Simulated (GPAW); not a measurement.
Band structure of a (100) slab of WC (cut from a parent of space group no. 187; 8 atoms in the cell).

```
WC
1.0
    2.87342     0.00000     0.00000
    0.00000     2.79742     0.00000
    0.00000     0.00000    23.26140
W C
4 4
Direct
  0.91667   0.00000   0.30093
  0.41667   0.00000   0.40951
  0.91667   0.00000   0.51810
  0.41667   0.00000   0.62668
  0.91667   0.50000   0.37332
  0.41667   0.50000   0.48190
  0.91667   0.50000   0.59049
  0.41667   0.50000   0.69907
```

Computed with PBE, GPAW PAW datasets PBE (gpaw-data 1.0.1) (plane waves; GPAW 25.7.0).

Settings: mode = pw; ecut = 950 eV; xc = PBE; kpts = 8 8 1; mesh shift (steps) = 0 0 0; occupations.name = marzari-vanderbilt; occupations.width = 0.1 eV; nbands = -12; symmetry.symmorphic = false; symmetry.tolerance = 0.0005; poissonsolver = dipolelayer xy; maxiter = 120; bandpath_npoints = 30.

The starting cell comes from a database of computed structures (which also holds hypothetical and non-ambient phases and stackings), without a prior relaxation at this level. The slab is cut from that crystal, and its faces are unrelaxed. Its lattice was rescaled in the plane by a random factor within 2.5 % of one. Spin-orbit coupling is off. Spin polarisation is off.

Levels in eV from the Fermi level, bands 33 to 40:
```json
[
 {"point": "Γ", "33": "-1.18", "34": "-1.16", "35": "-0.59", "36": "-0.24", "37": "0.83", "38": "1.46", "39": "2.56", "40": "2.71"},
 {"point": "X", "33": "-0.77", "34": "-0.35", "35": "-0.23", "36": "-0.03", "37": "0.45", "38": "0.97", "39": "1.63", "40": "2.09"},
 {"point": "S", "33": "-0.67", "34": "-0.34", "35": "-0.01", "36": "0.15", "37": "1.46", "38": "2.10", "39": "2.93", "40": "3.01"},
 {"point": "Y", "33": "-1.33", "34": "-1.05", "35": "-0.52", "36": "-0.12", "37": "0.12", "38": "0.82", "39": "1.00", "40": "2.57"}
]
```

Bands cross the Fermi level along this path, so the cell is metallic at this level.
